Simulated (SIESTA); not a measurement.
```xyz
6
Lattice="3.9917 0.0000 0.0000 -1.9959 3.4570 0.0000 0.0000 0.0000 5.0390" Properties=species:S:1:pos:R:3 pbc="T T T"
Ni     1.9959     1.1523     1.4097
Ni     0.0000     2.3046     3.7792
Ni     0.0000     0.0000     0.0000
Ni     0.0000     0.0000     2.5195
Ge     1.9959     1.1523     3.7792
Ge     0.0000     2.3046     1.2597
```

Level of theory: LDA PW92, numerical atomic orbitals DZP, PseudoDojo LDA standard norm-conserving potentials (rewritten from UPF to PSML) (SIESTA 5.4.2).

The set-up and first iterations of a SIESTA log for Ni2Ge (P3m1, 6 atoms in the cell):

```
reinit: Reading from file input.fdf

reinit: System Name: Ni2Ge
reinit: System Label: ni2ge

coor:   Atomic-coordinates input format  =     Fractional

siesta: Atomic coordinates (Bohr) and species
siesta:      3.77166   2.17757   2.66402  1        1
siesta:     -0.00000   4.35514   7.14168  1        2
siesta:      0.00000   0.00000   0.00000  1        3
siesta:      0.00000   0.00000   4.76112  1        4
siesta:      3.77166   2.17757   7.14168  2        5
siesta:     -0.00000   4.35514   2.38056  2        6

siesta: System type = bulk

initatomlists: Number of atoms, orbitals, and projectors:      6   112   108

siesta: ******************** Simulation parameters ****************************
redata: Spin configuration                          = none
redata: Time-Reversal Symmetry                      = T
redata: Number of Atomic Species                    =        2
redata: Mesh Cutoff                                 =   400.0000 Ry
   [... lines left out ...]
diag: Use parallel 2D distribution                  =   F
diag: Parallel block-size                           = 64
diag: Parallel distribution                         =     1 x     1
diag: Used triangular part                          = Lower
diag: Absolute tolerance                            =  0.100E-15
diag: Orthogonalization factor                      =  0.100E-05
diag: Memory factor                                 =  1.0000

superc: Internal auxiliary supercell:     5 x     5 x     5  =     125
superc: Number of atoms, orbitals, and projectors:    750  14000  13500

                        Begin Broyden opt. move =      0

superc: Internal auxiliary supercell:     5 x     5 x     5  =     125
superc: Number of atoms, orbitals, and projectors:    750  14000  13500

outcell: Unit cell vectors (Ang):
        3.991749    0.000000    0.000000
       -1.995875    3.456957    0.000000
        0.000000    0.000000    5.038952

outcell: Cell vector modules (Ang)   :    3.991749    3.991750    5.038952
outcell: Cell angles (23,13,12) (deg):     90.0000     90.0000    120.0000
outcell: Cell volume (Ang**3)        :     69.5340
new_DM -- step:     1
Initializing Density Matrix...

Attempting to read DM from file... Failed...
DM filled with atomic data:

InitMesh: MESH = 48 x 48 x 64 = 147456
InitMesh: Mesh cutoff (required, used) =   400.000   445.843 Ry

stepf: Fermi-Dirac step function
        iscf     Eharris(eV)        E_KS(eV)     FreeEng(eV)     dDmax    Ef(eV) dHmax(eV)
   scf:    1   -23031.000969   -23080.353285   -23080.519870  1.907707 -1.656765 17.288296
   scf:    2   -23091.343327   -23098.562728   -23098.636369  0.714951 -4.013241  6.808413
   scf:    3   -23091.081921   -23098.432197   -23098.546208  0.119091 -3.550010  7.031084
   scf:    4   -23100.587682   -23100.823804   -23100.925184  0.073744 -3.664430  1.764637
   scf:    5   -23100.514188   -23100.788417   -23100.894909  0.040604 -3.668834  1.940057
```

Q: How does the run end?

A: The self-consistency cycle at the starting geometry did not converge within 150 iterations: the density-matrix change (dDmax) stayed above the tolerance of 1.0E-05. The run stopped before the relaxation took its first step. It gives no final result for the task that was set. The log goes on:

```
   [... 141 lines left out ...]
   scf:  147   -23100.942241   -23100.942242   -23101.051310  0.000021 -3.707153  0.001574
   scf:  148   -23100.942238   -23100.942240   -23101.051310  0.000022 -3.707143  0.002024
   scf:  149   -23100.942250   -23100.942245   -23101.051310  0.000025 -3.707168  0.002191
   scf:  150   -23100.942230   -23100.942238   -23101.051310  0.000030 -3.707131  0.001872
SCF_NOT_CONV: SCF did not converge in maximum number of steps (required).
SCF_NOT_CONV: SCF did not converge in maximum number of steps (required).
Geom step, scf iteration, dDmax, dHmax:    0   150      0.000030     0.000138
Geom step, scf iteration, dDmax, dHmax:    0   150      0.000030     0.000138

ABNORMAL_TERMINATION
ABNORMAL_TERMINATION
Stopping Program from Node:    0
Stopping Program from Node:    0
```

The starting cell comes from a database of computed structures (which also holds hypothetical and non-ambient phases and stackings), without a prior relaxation at this level. Its lattice was rescaled by up to half a per cent. For this run, on top of that: one atom moved by 0.15 angstrom. Values carry the incompleteness of an atom-centred basis.

The run was DFT, LDA PW92, numerical atomic orbitals DZP, PseudoDojo LDA standard norm-conserving potentials (rewritten from UPF to PSML). Main settings of its input:

```
setting                                  value
---------------------  -----------------------
XC.functional                              LDA
XC.authors                                PW92
potentials             PseudoDojo LDA standard
PAO.BasisSize                              DZP
PAO.EnergyShift                        0.01 Ry
MeshCutoff                              400 Ry
kgrid.MonkhorstPack                      5 5 3
OccupationFunction                          FD
ElectronicTemperature                   0.1 eV
MaxSCFIterations                           150
SCF.Mixer.Method                       Broyden
SCF.Mixer.Weight                          0.25
```
